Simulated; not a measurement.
Base system: MgB₂ (space group P6/mmm, No. 191; a = 3.0753 Å, c = 3.5248 Å; relaxed with 0.1 eV smearing). Axes: x lies along a and z along c of the hexagonal cell.

Method: PBE (PAW; 420 eV plane waves; no SOC).

Strains are applied to the cell and any free atomic positions relax.

One change was made to it. Results:

The energy rises by 12 meV/atom; the pressure (mean of the normal stresses, compression positive) goes from zero to 5.6 GPa; the shortest interatomic distance drops by 0.029 Å to 1.747 Å.

Question: Name the change that was made.
(A) uniaxial strain ε_xx = +2.00 %
(B) uniaxial strain ε_xx = −3.00 %
(C) uniaxial strain ε_xx = +0.50 %
(D) uniaxial strain ε_xx = −0.50 %

Answer: B, uniaxial strain ε_xx = −3.00 %. For comparison, the energy relative to the base in the other runs: uniaxial strain ε_xx = −0.50 % gives +0.3 meV/atom; uniaxial strain ε_xx = +2.00 % gives +5.0 meV/atom; uniaxial strain ε_xx = +0.50 % gives +0.3 meV/atom.

Stability against distortions was not tested. The final runs are not spin-polarised.
